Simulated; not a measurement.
## Gap of zincblende GaN (F-43m) by level, hydrostatic pressure

```cif
data_Ga4N4
_chemical_formula_sum 'Ga4 N4'
_space_group_name_H-M_alt 'F-43m'
_space_group_IT_number 216
_space_group_name_Hall 'F -4 2 3'
_cell_length_a 4.49812
_cell_length_b 4.49812
_cell_length_c 4.49812
_cell_angle_alpha 90.000
_cell_angle_beta 90.000
_cell_angle_gamma 90.000
loop_
_atom_site_label
_atom_site_type_symbol
_atom_site_symmetry_multiplicity
_atom_site_Wyckoff_symbol
_atom_site_fract_x
_atom_site_fract_y
_atom_site_fract_z
_atom_site_occupancy
Ga1 Ga 4 a 0.00000 0.00000 0.00000 1
N1 N 4 d 0.75000 0.75000 0.75000 1
```
(The calculation used a cell of 2 atoms; values per cell refer to that cell.)

The cells are shared (cell and atoms relaxed with PBEsol, then loaded; tension negative); 2 levels. SOC is spin-orbit coupling.

| Level | gap at -12.00 GPa (eV) | gap unloaded (eV) | gap at 16.00 GPa (eV) |
|---|---|---|---|
| PBE+SOC | 1.273 | 1.752 | 2.217 |
| r2SCAN+SOC | 1.661 | 2.166 | 2.653 |

Problem. Do the levels agree better on the gap or on its shift under load?

Solution. Shifts from the unloaded gap: PBE+SOC -0.479 and 0.465 eV; r2SCAN+SOC -0.505 and 0.487 eV. The unloaded gaps spread over 0.414 eV and the shifts over 0.026 eV, so the levels agree better on the shift. Adding the shifts of PBE+SOC to the unloaded gap of r2SCAN+SOC gives 1.687 and 2.631 eV, against 1.661 and 2.653 eV computed.

 Gaps are resolved to about 0.01 eV; the mean electron masses of the levels agree within half at each load. Every relaxation keeps the zincblende phase, so a transition, a distortion that breaks the symmetry or fracture can't show.

GaN (F-43m) is not the form stable at room temperature and pressure; it is a metastable, high-pressure, high- or low-temperature or hypothetical form.
